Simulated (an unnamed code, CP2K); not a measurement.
A CP2K input for a self-consistent single point of CdGa2Te4 (I-4, 7 atoms in the cell) (DFT PBEsol, GPW, DZVP-MOLOPT-SR-GTH basis, GTH-PBE potentials (GTH_POTENTIALS)):

```
&GLOBAL
  PROJECT calc
  RUN_TYPE ENERGY_FORCE
  PRINT_LEVEL LOW
&END GLOBAL
&FORCE_EVAL
  METHOD Quickstep
  STRESS_TENSOR ANALYTICAL
  &DFT
    BASIS_SET_FILE_NAME BASIS_MOLOPT
    POTENTIAL_FILE_NAME GTH_POTENTIALS
    &QS
      METHOD GPW
      EPS_DEFAULT 1E-11
    &END QS
    &MGRID
      CUTOFF 600
      REL_CUTOFF 40
      NGRIDS 5
    &END MGRID
    &SCF
      SCF_GUESS ATOMIC
      EPS_SCF 1E-6
      MAX_SCF 100
      ADDED_MOS 11
      &DIAGONALIZATION
        ALGORITHM STANDARD
      &END DIAGONALIZATION
      &MIXING
        METHOD BROYDEN_MIXING
        ALPHA 0.4
        NBUFFER 8
      &END MIXING
    &END SCF
    &KPOINTS
      SCHEME MONKHORST-PACK 3 3 3
    &END KPOINTS
    &XC
      &XC_FUNCTIONAL
        &PBE
          PARAMETRIZATION PBESOL
        &END PBE
      &END XC_FUNCTIONAL
    &END XC
    &PRINT
      &MO
        EIGENVALUES T
        OCCUPATION_NUMBERS T
        NDIGITS 8
        FILENAME mo
        &EACH
          QS_SCF 0
        &END EACH
        ADD_LAST NUMERIC
      &END MO
      &MULLIKEN OFF
      &END MULLIKEN
    &END PRINT
  &END DFT
  &SUBSYS
    &CELL
      ABC 7.28354600 7.28354583 7.28354580
      ALPHA_BETA_GAMMA 130.32897892 130.32897953 72.88138364
      PERIODIC XYZ
    &END CELL
    &COORD
      SCALED
      Cd       0.00000000     0.00000000     0.00000000
      Ga       0.25000000     0.75000000     0.50000000
      Ga       0.50000000     0.50000000     0.00000000
      Te       0.11797000     0.58953000     0.98194000
      Te       0.41047000     0.39241000     0.52844000
      Te       0.60759000     0.13603000     0.01806000
      Te       0.86397000     0.88203000     0.47156000
    &END COORD
    &KIND Cd
      BASIS_SET DZVP-MOLOPT-SR-GTH
      POTENTIAL GTH-PBE-q12
    &END KIND
    &KIND Ga
      BASIS_SET DZVP-MOLOPT-SR-GTH
      POTENTIAL GTH-PBE-q13
    &END KIND
    &KIND Te
      BASIS_SET DZVP-MOLOPT-SR-GTH
      POTENTIAL GTH-PBE-q6
    &END KIND
  &END SUBSYS
  &PRINT
    &FORCES ON
    &END FORCES
    &STRESS_TENSOR ON
    &END STRESS_TENSOR
  &END PRINT
&END FORCE_EVAL
```

Task: Translate this input to the unnamed code.

Result: One input that does it (others would too):

Unnamed-code input:
```yaml
# Cd(GaTe2)2
crystal:
  lattice:
    - [-3.059196, 3.059196, 5.859410]
    - [3.059196, -3.059196, 5.859410]
    - [3.059196, 3.059196, -5.859410]
  atoms:
    - { symbol: Cd, position: [0.000000, 0.000000, 0.000000] }
    - { symbol: Ga, position: [0.250000, 0.750000, 0.500000] }
    - { symbol: Ga, position: [0.500000, 0.500000, 0.000000] }
    - { symbol: Te, position: [0.117970, 0.589530, 0.981940] }
    - { symbol: Te, position: [0.410470, 0.392410, 0.528440] }
    - { symbol: Te, position: [0.607590, 0.136030, 0.018060] }
    - { symbol: Te, position: [0.863970, 0.882030, 0.471560] }
kpoints:
  mp_grid: { grid: [3, 3, 3] }
hamiltonian:
  xc: pbesol
  pseudopotentials: { paw: { folder: ./paw }, kind: paw }
scf:
  occupations: { method: fixed }
output:
  forces: true
  eigenvalues: true
  stress: true
```

Basis, cutoffs, solver keys and any potentials are the target program's own. This input uses DFT, PBEsol, plane waves, PAW files made with PBE.

The starting cell comes from a database of computed structures (which also holds hypothetical and non-ambient phases and stackings), without a prior relaxation at this level. Its lattice was rescaled by a random factor within 2.5 % of one.
